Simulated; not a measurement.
## BaScO2F (P4/mmm, No. 123, 5 atoms in the cell; start mp-1227813)

Level of theory: dielectric-dependent PBEsol hybrid (PAW).

Numerical settings: plane-wave cutoff 460 eV, 6×6×6 k mesh, Fermi–Dirac smearing 0.01 eV, exact-exchange fraction 0.236 as found, scalar-relativistic PAW data made under PBE.

Cell (relaxed with PBEsol):

```yaml
crystal:
  lattice:
    - [4.14067, 0.00000, 0.00000]
    - [0.00000, 4.14067, 0.00000]
    - [0.00000, 0.00000, 4.12805]
  atoms:
    - { symbol: Ba, position: [0.50000, 0.50000, 0.50000] }
    - { symbol: Sc, position: [0.00000, 0.00000, 0.00000] }
    - { symbol: O, position: [0.50000, 0.00000, 0.00000] }
    - { symbol: O, position: [0.00000, 0.50000, 0.00000] }
    - { symbol: F, position: [0.00000, 0.00000, 0.50000] }
```

band gap: 5.45 eV (on the SCF k mesh)
smallest direct gap on the k points sampled: 5.84 eV

Note: cell and atoms aren't relaxed at this level (pressure -1.6 GPa).

Spin–orbit coupling is not included.

A start named mp-… is a Materials Project structure, which need not be a measured phase.
